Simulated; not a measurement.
**Response to strain in Pb**

Start from Pb in the fcc (Cu type) structure (space group Fm-3m, No. 225; a = 4.9341 Å; relaxed with 0.1 eV smearing). Axes: x, y, z lie along the cube axes.

Strains are applied to the cell and any free atomic positions relax.

Calculations: plane-wave PAW DFT at the PBEsol level (unnamed code 420 eV), no spin-orbit coupling.

Notes on the quantities. energy relative to the base: free energy F.

```csv
uniaxial strain ε_zz (%),energy relative to the base (meV/atom)
0,0.0
0.5,?
1,0.5
1.5,1.2
2,2.1
2.5,3.2
3,4.5
```

Question: Fit ΔE = Aε² + Bε³ (ε in %) to the rows shown and predict the withheld row.

Answer: Least squares on the printed values gives A = 0.563 and B = -0.021 meV/atom (largest residual 0.0 meV/atom); this predicts 0.1 meV/atom, and the run gives 0.1 meV/atom, in agreement.

No phonon test of stability was made.
